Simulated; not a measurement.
## WO2: biaxial strain −1.22 %, plane normal [001], relaxed out of plane

Take WO2 in the rutile structure (space group P4_2/mnm, No. 136; a = 4.955 Å, c = 2.671 Å) as the base. Axes: x, y, z lie along a, b, c of the conventional cell.

It is then changed as follows: compressive biaxial strain of 1.22 % in the plane normal to [001], as in epitaxy on a mismatched substrate; the out-of-plane cell vector and the atoms relax.

Level of theory: PBEsol (PAW; 420 eV plane waves; scalar-relativistic without spin-orbit coupling). Settings: 10×10×17 k-points, 0.05 eV Fermi–Dirac smearing.

| quantity | base | changed | shift |
|---|---|---|---|
| volume per atom | 10.93 Å³ | 10.75 Å³ | -0.18 Å³ |
| space group | P4_2/mnm (No. 136) | P4_2/mnm (No. 136) | – |
| shortest interatomic distance | 196.4 pm | 194.5 pm | -1.84 pm |
| pressure (mean of the normal stresses, compression positive) | 0.0 GPa | 5.8 GPa | +5.8 GPa |
| band gap | zero | zero | – |
| out-of-plane strain (rough) | – | +0.84 % | – |
| mean in-plane stress (compression positive) (rough) | – | +8.7 GPa | – |

Final structure (turned so that z lies along the plane normal):

```
WO2
1.0
    4.89449     0.00000     0.00000
    0.00000     4.89449     0.00000
    0.00000     0.00000     2.69327
W O
2 4
Direct
  0.00000   0.00000   0.00000
  0.50000   0.50000   0.50000
  0.78105   0.78105   0.50000
  0.21895   0.21895   0.50000
  0.71895   0.28105   0.00000
  0.28105   0.71895   0.00000
```

Without a gap, meshes like the base's 10×10×17 leave anisotropic stresses uncertain by several tenths of a GPa, and small strain energies with them. No phonon test of stability was made. No Hubbard U is applied, and correlation can decide whether such a compound is a metal. The base is an idealised rutile form: real WO2 is a monoclinic (P2_1/c) distortion of it with W atoms paired along the rutile c axis, which this six-atom cell cannot hold. The relaxation began from a different six-atom P2_1/c cell, so its ending in P4_2/mnm does not show that rutile is the stable phase. The final runs are not spin-polarised.
